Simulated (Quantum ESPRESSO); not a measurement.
Quantum ESPRESSO run on TlF (Pbcm, 8 atoms in the cell): self-consistent single point.

Method of the run: PBEsol, GBRV 1.5 ultrasoft (PBESOL) pseudopotentials (plane waves; Quantum ESPRESSO 7.5).

```
TlF
1.0
    6.09556     0.00000     0.00000
    0.00000     5.48860     0.00000
    0.00000     0.00000     5.18300
Tl F
4 4
Cartesian
  1.55437   0.05269   1.29575
  4.54119   5.43591   3.88725
  1.55437   2.69161   3.88725
  4.54119   2.79699   1.29575
  5.23791   0.34468   1.29575
  0.85765   5.14392   3.88725
  5.23791   2.39962   3.88725
  0.85765   3.08898   1.29575
```

Reference input (self-consistent single point, DFT, PBEsol, plane waves, GBRV 1.5 ultrasoft (PBESOL) pseudopotentials): ecutwfc = 40 Ry; ecutrho = 200 Ry; occupations = smearing; smearing = methfessel-paxton; degauss = 0.0073499 Ry; potentials = {Tl: tl_pbesol_v1.2.uspp.F.UPF, F: f_pbesol_v1.4.uspp.F.UPF}; K_POINTS = automatic 3 3 4 0 0 0; conv_thr = 1e-11 Ry; mixing_beta = 0.3. This run's input differs from it in these lines:

```diff
@@ -24,2 +24,3 @@
    mixing_beta = 0.3,
+   tqr = .true.,
 /
```

Output (repeated stretches shortened):

```
     Self-consistent Calculation

     iteration #  1     ecut=    40.00 Ry     beta= 0.30

     negative rho (up, down):  1.973E-01 0.000E+00

     total energy              =    -772.99429364 Ry
     estimated scf accuracy    <       1.14931382 Ry

     iteration #  2     ecut=    40.00 Ry     beta= 0.30

     negative rho (up, down):  1.976E-01 0.000E+00

     total energy              =    -773.22954028 Ry
     estimated scf accuracy    <       0.05369522 Ry

     iteration #  3     ecut=    40.00 Ry     beta= 0.30

     negative rho (up, down):  1.983E-01 0.000E+00

     total energy              =    -773.23313588 Ry
     estimated scf accuracy    <       0.02330181 Ry

   [... 12 blocks of this kind left out ...]

     iteration # 16     ecut=    40.00 Ry     beta= 0.30

     negative rho (up, down):  1.979E-01 0.000E+00

     total energy              =    -773.23556955 Ry
     estimated scf accuracy    <          1.8E-11 Ry

     iteration # 17     ecut=    40.00 Ry     beta= 0.30

     negative rho (up, down):  1.979E-01 0.000E+00
     End of self-consistent calculation

     the Fermi energy is     6.3547 ev

!    total energy              =    -773.23556955 Ry
     estimated scf accuracy    <          8.3E-12 Ry
     smearing contrib. (-TS)   =       0.00000000 Ry
     internal energy E=F+TS    =    -773.23556955 Ry

     convergence has been achieved in  17 iterations

     negative rho (up, down):  1.979E-01 0.000E+00

     Forces acting on atoms (cartesian axes, Ry/au):

     atom    1 type  1   force =    -0.00234289   -0.00165532    0.00000000
     atom    2 type  1   force =     0.00234289    0.00165532    0.00000000
     atom    3 type  1   force =    -0.00234289    0.00165532    0.00000000
     atom    4 type  1   force =     0.00234289   -0.00165532   -0.00000000
     atom    5 type  2   force =    -0.00142313    0.00121242    0.00000000
   [... lines left out ...]
     Total force =     0.006848     Total SCF correction =     0.000007
   [... lines left out ...]

     negative rho (up, down):  1.979E-01 0.000E+00
          total   stress  (Ry/bohr**3)                   (kbar)     P=      -24.14
  -0.00013579   0.00000000   0.00000000          -19.98        0.00        0.00
   0.00000000  -0.00016330   0.00000000            0.00      -24.02        0.00
   0.00000000   0.00000000  -0.00019326            0.00        0.00      -28.43

   JOB DONE.
```

The run converged in 17 iterations. Against the reference run the free energy hardly moves (within 1 meV/atom), the pressure goes from -2.14 to -2.41 GPa, the largest force goes from 0.081 to 0.074 eV/Å and the gap on the mesh stays at 3.241 eV. With tqr the augmentation charges are treated in real space, and the code warned that their integrals on this grid (ecutrho = 200 Ry) are too different from the target values. The shifts in pressure and force are thus numerical error of this setting, not a better result.

The starting cell comes from a database of published, mostly measured structures (it also holds non-ambient and calculated ones), without a prior relaxation at this level. Spin-orbit coupling is off.

Cost on one core of a shared machine: roughly 2 min.
